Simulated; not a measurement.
**Response to strain in C**

Take C in the diamond structure (space group Fd-3m, No. 227; a = 3.572 Å) as the base. Axes: x, y, z lie along the cube axes.

Strains are applied to the cell and any free atomic positions relax; under stress the whole cell relaxes.

All numbers come from DFT with PBE, PAW potentials and a 420 eV plane-wave cutoff, no spin-orbit coupling, earlier PAW set.

| change | band gap | smallest direct gap | electron mass | volume per atom |
|---|---|---|---|---|
| base | 4.13 eV | 5.58 eV | 1.7 mₑ along k, 0.29 mₑ across (off the special points) | 5.70 Å³ |
| uniaxial strain ε_xx = +1.50 % | 3.91 eV | 5.41 eV | 1.5 mₑ along k, 0.29 mₑ across (off the special points) | 5.78 Å³ |
| uniaxial strain ε_yy = −5.82 % | 2.70 eV | 4.69 eV | 1.5 mₑ along k, 0.29 mₑ across (off the special points) | 5.36 Å³ |
| tensor shear ε_xy = +0.96 % | 4.06 eV | 5.29 eV | – | 5.69 Å³ |
| uniaxial stress, 5 GPa compression along x | 4.00 eV | 5.49 eV | 1.7 mₑ along k, 0.29 mₑ across (off the special points) | 5.67 Å³ |
| uniaxial stress, 8 GPa tension along z | 4.01 eV | 5.49 eV | 1.6 mₑ along k, 0.29 mₑ across (off the special points) | 5.73 Å³ |

Effective masses come from finite differences of ±0.01 Å⁻¹. Along k means along the line from Γ to the band edge. Beyond what the load breaks, stability against distortions was not tested. k-point labels follow each cell's own Brillouin zone.
